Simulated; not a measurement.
## Relaxation of the atoms of Os (P6_3/mmc, 2 atoms in the cell) at several settings

```
CELL_PARAMETERS angstrom
      2.69176     0.00000     0.00000
     -1.34588     2.33113     0.00000
      0.00000     0.00000     4.24065
ATOMIC_POSITIONS crystal
  Os 0.33333 0.66667 0.25000
  Os 0.66667 0.33333 0.75000
```

Base: PBE. Its settings: basis.ecutwfc = 420 eV; kpoints.mp_grid.grid = 18 18 10; hamiltonian.xc = pbe; hamiltonian.pseudopotentials = {kind: paw} (the program's default PAW files); scf.occupations.method = cold; scf.occupations.width = 0.1 eV. Starting volume 13.30 Å³ per atom.

Each line gives the change from the base single point and the result:

- atoms moved at random; scf.convergence.dr2_threshold: default (1e-07 eV) → 0.001 eV; relax: default → atoms; relax.f_tol: default → 0.03 eV/Å: pressure 33.27 GPa; largest force (vector length) 0.022 eV/Å; relaxation steps 4; free energy against the base single point 0.0 meV/atom.
- atoms moved at random; relax: default → atoms; relax.f_tol: default → 0.1 eV/Å: pressure 33.27 GPa; largest force (vector length) 0.002 eV/Å; relaxation steps 3; free energy against the base single point 0.0 meV/atom.

The starting cell comes from a database of computed structures (which also holds hypothetical and non-ambient phases and stackings), without a prior relaxation at this level. Its lattice was rescaled by a random factor within 2.5 % of one. Spin polarisation is off. The program's pressure includes its estimate of the finite-basis (Pulay) stress.

Left out of this page: 1 run of the series outside the window shown, repeating another row's setting, or not comparable.

Keys are those of the program.
